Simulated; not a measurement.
**A computed series for Mo: response to strain**

Base system: Mo in the bcc (W type) structure (space group Im-3m, No. 229; a = 3.151 Å; relaxed with 0.1 eV smearing). Axes: x, y, z lie along the cube axes.

Strains are applied to the cell and any free atomic positions relax.

Calculations: r2SCAN/PAW, no spin-orbit coupling.

Candidates:
(a) uniaxial strain ε_zz = −2.00 %
(b) uniaxial strain ε_zz = −0.50 %
(c) uniaxial strain ε_zz = −3.00 %
(d) uniaxial strain ε_zz = −1.00 %

Notes on the quantities. energy relative to the base: free energy F.

Order them by energy relative to the base, highest first.

(c) uniaxial strain ε_zz = −3.00 % (+23 meV/atom), (a) uniaxial strain ε_zz = −2.00 % (+10 meV/atom), (d) uniaxial strain ε_zz = −1.00 % (+2.4 meV/atom), (b) uniaxial strain ε_zz = −0.50 % (+0.6 meV/atom)

Whether these cells are dynamically stable was not tested. The final runs are not spin-polarised.
